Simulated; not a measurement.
GaP under load (space group R3m), PBE with spin-orbit coupling, rigid bands. Condition of this run: biaxial stress in (111) of -5.6 GPa (compression positive) (the target of the relaxation). Band gap 0.93 eV, N_c = 4.32e18 cm⁻³ and N_v = 7.95e18 cm⁻³ at 300 K, direction-averaged conductivity masses of 0.194 mₑ (electrons) and 0.309 mₑ (holes). Take k_BT = 0.02585 eV.

Question: What thermal injection velocity √(2k_BT/πm) follows from the direction-averaged masses?

Answer: 1.22e7 cm/s for electrons and 9.68e6 cm/s for holes, a ratio of √(m_h/m_e) = 1.26, for dilute carriers. A real ballistic channel depends on its direction: under this load electrons are heavy along [111] and light in the (111) plane, and holes the reverse.

Question: Find the intrinsic carrier density and the intrinsic Fermi level.

Answer: n_i = √(N_c N_v) exp(−E_g/2k_BT) = 5.86e18 × exp(−17.99) = 9.0e10 cm⁻³. The level lies (k_BT/2) ln(N_v/N_c) = 8 meV from mid-gap (positive towards the conduction band). Each 0.1 eV added to the gap lowers n_i by a factor of 6.9.

Question: What built-in voltage has an abrupt junction with N_A = 1e17 and N_D = 1e18 cm⁻³, all dopants ionised?

Answer: V_bi = E_g/e − (k_BT/e) ln(N_c N_v/(N_A N_D)) = 0.93 − 0.02585 × 5.84 = 0.78 V, for the computed gap.

Rigid bands with the computed gap; masses take one relaxation time for all states. Geometry: cell and atoms relaxed with PBEsol.
